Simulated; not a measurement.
Input:

```
Cs3Bi
1.0
    0.00000     4.54895     4.54895
    4.54895     0.00000     4.54895
    4.54895     4.54895     0.00000
Bi Cs
1 3
Direct
  0.00000   0.00000   0.00000
  0.50000   0.50000   0.50000
  0.25000   0.25000   0.25000
  0.75000   0.75000   0.75000
```

No spin polarisation.

All numbers come from Kohn–Sham DFT with the r2SCAN functional, run with PAW and 500 eV plane waves, no SOC. Γ-centred 9×9×9 mesh, Fermi–Dirac width 0.05 eV.

Problem. Predict the band gap, electron mass, hole mass and width of the top valence band.

Solution. The band gap comes out as 1.11 eV and the electron mass is 0.17 mₑ (at Γ). The hole mass (degenerate bands, along [100], perpendicular to the Γ–X line, as this X lies along [010]) is 0.45, 0.76 mₑ (at X) and the width of the top valence band comes out as 0.54 eV.

Spin-orbit coupling, missing from the scalar runs, can matter with Bi. The cells carry an imposed strain or load. Effective masses come from finite differences of ±0.01 Å⁻¹. Whether these cells are dynamically stable was not tested. The cell was made from Cs3Bi (space group Fm-3m, No. 225; a model cell, its experimental status unchecked) by this change: isotropic strain −2.88 %.
